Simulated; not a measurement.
Base system: Al2CdS4 (space group I-4, No. 82).

```
Al2CdS4
1.0
   -2.76063     2.76063     5.07689
    2.76063    -2.76063     5.07689
    2.76063     2.76063    -5.07689
Al Cd S
2 1 4
Direct
  0.50000   0.50000   0.00000
  0.25000   0.75000   0.50000
  0.00000   0.00000   0.00000
  0.40417   0.86393   0.99603
  0.86790   0.40814   0.00397
  0.13607   0.13210   0.54024
  0.59186   0.59583   0.45976
```

Cartesian axes are those of the cell as printed.

Calculations: Kohn–Sham DFT with the PBEsol functional, run with PAW and 420 eV plane waves, no SOC.

Before the change:

The smallest direct gap is 2.87 eV.

Perturbation: tensor shear ε_xz = +1.60 % (engineering shear γ = 0.0320), atoms relaxed at fixed cell.

Task: How does this affect the smallest direct gap?

Result: The smallest direct gap decreases by 0.10 eV to 2.77 eV.

Task: How does this affect the energy relative to the base?

Result: The energy increases by 2.3 meV/atom.

The cells carry an imposed strain or load. Whether these cells are dynamically stable was not tested.
